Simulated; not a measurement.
A geometry from early in the relaxation of the (100) surface of rock-salt TiN, Ta on all Ti sites of the top plane (bottom of the slab: a bare face, its two planes held).

```
CELL_PARAMETERS angstrom
      3.00301     0.00000     0.00000
      0.00000     3.00301     0.00000
      0.00000     0.00000    27.00000
ATOMIC_POSITIONS crystal
  N  0.00000 0.00000 0.30227
  Ti 0.50000 0.50000 0.30227
  N  0.50000 0.50000 0.38092
  Ti 0.00000 0.00000 0.38092
  N  0.00000 0.00000 0.45960
  Ti 0.50000 0.50000 0.45968
  N  0.50000 0.50000 0.53838
  Ti 0.00000 0.00000 0.53789
  N  0.00000 0.00000 0.61654
  Ti 0.50000 0.50000 0.61732
  N  0.50000 0.50000 0.70013
  Ta 0.00000 0.00000 0.69307
```

Set-up: 12 atoms, 10.7 Å thick at the start with caps and adatoms (thin: gaps and levels are the slab's own); mesh 12x12x1; 0.1 eV smearing; dipole correction on; one frame; symmetry of the start imposed; no spin, no spin-orbit, no U.

### Question
Which of the free atoms feel forces over three tenths of the largest in PBE, and what are they? Held atoms (counted from 1): 1, 2, 3, 4.

### Answer


```json
[
 {"atom": "N11", "Fx (eV/Å)": "0.00", "Fy": "0.00", "Fz": "1.02"},
 {"atom": "Ta12", "Fx (eV/Å)": "0.00", "Fy": "0.00", "Fz": "-0.86"},
 {"atom": "Ti10", "Fx (eV/Å)": "0.00", "Fy": "0.00", "Fz": "-0.40"}
]
```
